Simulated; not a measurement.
Surface energy of the (221) surface of fcc Au in its 1x1 cell, outermost plane spacing 0.69 Å in the ideal cut, worked from total energies, which count from the potentials' own zero.

Method: PBE (plane waves to 420 eV, PAW).

Set-up: 16 atoms, 10.4 Å thick at the start (thin: gaps and levels are the slab's own); mesh 13x5x1; 0.1 eV smearing; dipole correction on; all atoms relaxed; held to the start's symmetry, so lower structures may exist; no spin, no spin-orbit, no U.

| quantity | value |
|---|---|
| slab, Au16 | -210386.6929 eV |
| bulk cell, Au, on the slab's in-plane mesh | -13149.3284 eV |
| area of one face | 25.924 Å² |

**Question.** What surface energy follows, as the mean over the slab's two faces?

**Answer.** the slab holds N = 16 bulk cells, so E(slab) − N·E(bulk) = 2.561 eV. Divided by 2A = 51.85 Å² this is 49.4 meV/Å², and with 1 eV/Å² = 16.02 J/m², γ = 0.79 J/m².
